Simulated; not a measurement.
AlCl3 (C2/m, No. 12), treated with r²SCAN-D4 (PAW).

Run with plane-wave cutoff 560 eV, 8×8×6 k mesh (along the axes of the cell as run), Fermi–Dirac smearing 0.01 eV, scalar-relativistic PAW data made under PBE.

Cell (relaxed at this level):

AlCl$_{3}$ is modelled in the monoclinic space group C2/m (No. 12), Pearson symbol mS16. Conventional cell: a = 5.934 Å, b = 10.272 Å, c = 6.181 Å, α = 90.00°, β = 108.19°, γ = 90.00°. Al on 4g is surrounded by 6 Cl at 2.322 Å (octahedral). Cl1 on 4i is coordinated by 2 Al at 2.323 Å (bent). Cl2 on 8j has 2 Al at 2.322 Å (bent). (Neighbours: up to the widest gap in distance over summed covalent radii, below 1.35, at either atom; cation-cation and far metal-metal contacts left out.)
(The calculation used a cell of 8 atoms; values per cell refer to that cell.)

### Question
Estimate the pressure derivative B′ of the bulk modulus, bulk modulus B0, Γ–Γ gap, band gap and smallest direct gap on the k points sampled that the calculation returns.

### Answer

pressure derivative B′ of the bulk modulus: 11.8
bulk modulus B0: 17.0 GPa
Γ–Γ gap: 6.39 eV
band gap: 5.86 eV (indirect)
smallest direct gap on the k points sampled: 5.94 eV

Note: the bulk modulus comes from volumes at which shape and atoms were relaxed.
